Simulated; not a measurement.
Functionals compared on an hcp Zr slab with (0001) faces (9 atoms a cell, 9 planes), at the in-plane lattice given, in the program (plane waves, PAW). The structure was relaxed with PBE; the other rows are single points on it. Cutoff 420 eV (500 eV for r2SCAN).

End structure:

```xyz
9
Lattice="3.2300 0.0000 0.0000 1.6150 2.7973 0.0000 0.0000 0.0000 38.0000" Properties=species:S:1:pos:R:3 pbc="T T T"
Zr     0.0000     0.0000     8.0408
Zr     3.2300     1.8648    10.4760
Zr     0.0000     0.0000    13.1139
Zr     3.2300     1.8648    15.7042
Zr     0.0000     0.0000    18.2908
Zr     3.2300     1.8648    20.8773
Zr     0.0000     0.0000    23.4677
Zr     3.2300     1.8648    26.1056
Zr     0.0000     0.0000    28.5407
```

Slab: 9 atoms; k 12x12x1, smearing 0.1 eV, dipole-corrected; all atoms relaxed; held to the start's symmetry, so lower structures may exist; no spin, no spin-orbit, no U.

```
functional  work function of the top face (eV)  rough cost of the single point
----------  ----------------------------------  ------------------------------
PBE                                       4.17                               –
r2SCAN                                       …    very roughly 50 core-seconds
```

**Question.** Some entries are withheld; supply them.

**Answer.** 
- r2SCAN, work function of the top face (eV): 4.26

The program is a code for electronic structure.
